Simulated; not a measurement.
**Migration barriers: interstitial O in rutile SnO2, charge state -2**

Defect: interstitial O in rutile SnO2, charge state -2. The numbers are results of PBE, PAW (plane waves to 420 eV), not measurements.

Settings: 72 host sites, the relaxed PBE lattice, one k-point at (0.250, 0.250, 0.250), smearing 0.01 eV, spin-restricted, no image-charge correction. Energies are static. The charge state is imposed; whether it is stable for some Fermi level was not computed. Sites that were not tried may lie lower.

Barriers: single points on a 2×2×2 k-point mesh shifted by half a step at the bands' geometries.

| Route | Start site over the lowest site run (eV) | Hop (Å) | Forward barrier (eV) | Backward barrier (eV) | Neighbours at the start | Neighbours at the saddle | Saddle order | Forward, on the band's own sampling (eV) |
|---|---|---|---|---|---|---|---|---|
| several atoms move together, O the farthest | 0.00 | 0.83 | 0.08 | 0.03 | O at 2.41, O at 2.43, O at 2.50, O at 2.54; Sn at 2.10, Sn at 2.24, Sn at 2.27 Å | O at 2.32, O at 2.43, O at 2.52, O at 2.57, O at 2.73; Sn at 2.10, Sn at 2.16, Sn at 2.41, Sn at 2.51 Å | first order | 0.08 |

The hop in the table is one short step between two neighbouring sites of different energy, not a complete route through the crystal; the barrier to long-range migration may be higher. Paths come from CI-NEB runs.   A further band (several atoms move together, O the farthest, 0.90 Å) gave 0.093 eV forward on its own sampling, 0.093 eV above the lowest site run, but another atom moves farther than the one meant, so it is not taken as a result. A further band (several atoms move together, O the farthest (a rearrangement that moves the defect's centre by under 1 Å), 0.51 Å) gave 0.020 eV forward on its own sampling, 0.020 eV above the lowest site run, but it is nearly flat, so it is not taken as a result. A further band (several atoms move together, O the farthest, 1.21 Å) gave 0.088 eV forward on its own sampling, 0.088 eV above the lowest site run, but a shoulder points to a second hump between its images, so it is not taken as a result.

The whole set of runs took around 7 core-hours (rough).
